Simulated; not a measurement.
## A computed series for ZrB2: response to strain

Base system: ZrB2 (space group P6/mmm, No. 191; a = 3.171 Å, c = 3.542 Å; relaxed with 0.1 eV smearing). Axes: x lies along a and z along c of the hexagonal cell.

Strains are applied to the cell and any free atomic positions relax.

Level of theory: PBE, PAW, 420 eV (spin-orbit coupling left out).

Candidates:
(a) uniaxial strain ε_zz = +0.50 %
(b) uniaxial strain ε_zz = −1.50 %
(c) uniaxial strain ε_zz = +3.00 %
(d) uniaxial strain ε_zz = +1.00 %

Notes on the quantities. energy relative to the base: free energy F.

Problem. Order them by energy relative to the base, lowest first.

Solution. (a) uniaxial strain ε_zz = +0.50 % (+0.3 meV/atom), (d) uniaxial strain ε_zz = +1.00 % (+1.4 meV/atom), (b) uniaxial strain ε_zz = −1.50 % (+3.2 meV/atom), (c) uniaxial strain ε_zz = +3.00 % (+12 meV/atom)

Stability against distortions was not tested. All final runs are without spin polarisation.
